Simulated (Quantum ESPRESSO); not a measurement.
# Quantum ESPRESSO run on KCl (I4mm, 2 atoms in the cell): self-consistent single point

Level of theory: PBE, PSlibrary PAW (PBE) pseudopotentials (plane waves; Quantum ESPRESSO).

Input as run:

```fortran
&CONTROL
    calculation = 'scf'
    prefix = 'run'
    outdir = './tmp/'
    pseudo_dir = './'
    tprnfor = .true.
    tstress = .true.
/
&SYSTEM
    ibrav = 7
    A = 4.4343585487
    C = 6.2711300000
    nat = 2
    ntyp = 2
    ecutwfc = 50
    ecutrho = 350
    occupations = 'smearing'
    smearing = 'fd'
    degauss = 0.00147
/
&ELECTRONS
    conv_thr = 1.0d-8
    mixing_beta = 0.4
/
ATOMIC_SPECIES
K     39.0983  K.pbe-spn-kjpaw_psl.1.0.0.UPF
Cl    35.4500  Cl.pbe-nl-kjpaw_psl.1.0.0.UPF
ATOMIC_POSITIONS {crystal}
K     0.0159460000   -0.0079730000   -0.0079730000
Cl    1.0000000000   -0.5000000000    0.5000000000
K_POINTS {automatic}
3 3 3  0 0 0
```

Output, abridged:

```
     file K.pbe-spn-kjpaw_psl.1.0.0.UPF: wavefunction(s)  3S renormalized
     file Cl.pbe-nl-kjpaw_psl.1.0.0.UPF: wavefunction(s)  3S renormalized
     G-vector sticks info
     --------------------
     sticks:   dense  smooth     PW     G-vecs:    dense   smooth      PW
     Sum        1675     955    283                45863    19795    3071

     bravais-lattice index     =            7
     lattice parameter (alat)  =       8.3797  a.u.
     unit-cell volume          =     416.0773 (a.u.)^3
     number of atoms/cell      =            2
     number of atomic types    =            2
     number of electrons       =        16.00
     number of Kohn-Sham states=           12
     kinetic-energy cutoff     =      50.0000  Ry
     charge density cutoff     =     350.0000  Ry
     scf convergence threshold =      1.0E-08
     mixing beta               =       0.4000
     number of iterations used =            8  plain     mixing
     Exchange-correlation= SLA  PW   PBX  PBC
                           (   1   4   3   4   0   0   0)

     crystal axes: (cart. coord. in units of alat)
               a(1) = (   0.500000  -0.500000   0.707107 )
               a(2) = (   0.500000   0.500000   0.707107 )
               a(3) = (  -0.500000  -0.500000   0.707107 )

     reciprocal axes: (cart. coord. in units 2 pi/alat)
               b(1) = (  1.000000 -1.000000  0.000000 )
               b(2) = (  0.000000  1.000000  0.707107 )
               b(3) = ( -1.000000  0.000000  0.707107 )

     ./K.pbe-spn-kjpaw_psl.1.0.0.UPF
     Pseudo is Projector augmented-wave + core cor, Zval =  9.0
     Shape of augmentation charge: PSQ
     Using radial grid of 1165 points,  6 beta functions with:
     Q(r) pseudized with 0 coefficients

     ./Cl.pbe-nl-kjpaw_psl.1.0.0.UPF
     Pseudo is Projector augmented-wave + core cor, Zval =  7.0
     Shape of augmentation charge: PSQ
     Using radial grid of 1157 points,  4 beta functions with:
     Q(r) pseudized with 0 coefficients

     atomic species   valence    mass     pseudopotential
     K                 9.00    39.09830     K ( 1.00)
     Cl                7.00    35.45000     Cl( 1.00)

      4 Sym. Ops. (no inversion) found

   Cartesian axes

     site n.     atom                  positions (alat units)
         1        K      tau(   1) = (   0.0079730  -0.0079730   0.0000000  )
         2        Cl     tau(   2) = (   0.0000000  -1.0000000   0.7071068  )

     number of k points=     8  Fermi-Dirac smearing, width (Ry)=  0.0015
                       cart. coord. in units 2pi/alat
        k(    1) = (   0.0000000   0.0000000   0.0000000), wk =   0.0740741
        k(    2) = (  -0.3333333   0.0000000   0.2357023), wk =   0.5925926
        k(    3) = (  -0.3333333   0.3333333   0.4714045), wk =   0.2962963
   [... 5 lines left out ...]

     Dense  grid:    45863 G-vectors     FFT dimensions: (  50,  50,  50)

     Smooth grid:    19795 G-vectors     FFT dimensions: (  40,  40,  40)

     Initial potential from superposition of free atoms

     starting charge      15.9817, renormalised to      16.0000

     Self-consistent Calculation

     iteration #  1     ecut=    50.00 Ry     beta= 0.40
     Davidson diagonalization with overlap
     ethr =  1.00E-02,  avg # of iterations =  7.1

     Threshold (ethr) on eigenvalues was too large:
     Diagonalizing with lowered threshold

     Davidson diagonalization with overlap
     ethr =  4.71E-04,  avg # of iterations =  2.0

     total energy              =    -192.61846721 Ry
     estimated scf accuracy    <       0.07164789 Ry

     iteration #  2     ecut=    50.00 Ry     beta= 0.40
     Davidson diagonalization with overlap
     ethr =  4.48E-04,  avg # of iterations =  2.0

     total energy              =    -192.62975430 Ry
     estimated scf accuracy    <       0.00506945 Ry

     iteration #  3     ecut=    50.00 Ry     beta= 0.40
     Davidson diagonalization with overlap
     ethr =  3.17E-05,  avg # of iterations =  8.4

     total energy              =    -192.63081650 Ry
     estimated scf accuracy    <       0.00127152 Ry

   [... 3 blocks of this kind left out ...]

     iteration #  7     ecut=    50.00 Ry     beta= 0.40
     Davidson diagonalization with overlap
     ethr =  2.62E-09,  avg # of iterations =  2.0

     total energy              =    -192.63099483 Ry
     estimated scf accuracy    <       0.00000001 Ry

     iteration #  8     ecut=    50.00 Ry     beta= 0.40
     Davidson diagonalization with overlap
     ethr =  9.35E-11,  avg # of iterations =  2.6

     End of self-consistent calculation

          k = 0.0000 0.0000 0.0000 (  2445 PWs)   bands (ev):

   -26.1998 -11.1561  -9.6614  -9.6614  -9.6611   0.9719   0.9719   0.9720
     6.1955   9.3602   9.3612   9.3612

          k =-0.3333 0.0000 0.2357 (  2473 PWs)   bands (ev):

   -26.1915 -11.3037  -9.6691  -9.6687  -9.4712   0.1280   0.7180   0.7183
     8.0652   9.2651  10.6326  10.6328

   [... 6 blocks of this kind left out ...]

     the Fermi energy is     2.2856 ev

!    total energy              =    -192.63099484 Ry
     estimated scf accuracy    <          2.9E-09 Ry
     smearing contrib. (-TS)   =       0.00000000 Ry
     internal energy E=F+TS    =    -192.63099484 Ry

     The total energy is F=E-TS. E is the sum of the following terms:
     one-electron contribution =     -27.50287778 Ry
     hartree contribution      =      19.82187303 Ry
     xc contribution           =     -18.23518679 Ry
     ewald contribution        =     -61.87568088 Ry
     one-center paw contrib.   =    -104.83912241 Ry

     convergence has been achieved in   8 iterations

     Forces acting on atoms (cartesian axes, Ry/au):

     atom    1 type  1   force =    -0.00192148    0.00192148    0.00000000
     atom    2 type  2   force =     0.00192148   -0.00192148    0.00000000

     Total force =     0.003843     Total SCF correction =     0.000026

          total   stress  (Ry/bohr**3)                   (kbar)     P=        8.73
   0.00006010  -0.00000233  -0.00000000            8.84       -0.34       -0.00
  -0.00000233   0.00006010   0.00000000           -0.34        8.84        0.00
   0.00000000  -0.00000000   0.00005777            0.00       -0.00        8.50

   JOB DONE.
```

The run converged in 8 iterations.

The starting cell has typed, rounded lattice constants, without a prior relaxation at this level. Its lattice was rescaled by up to half a per cent. One atom was moved a little off its site on purpose.
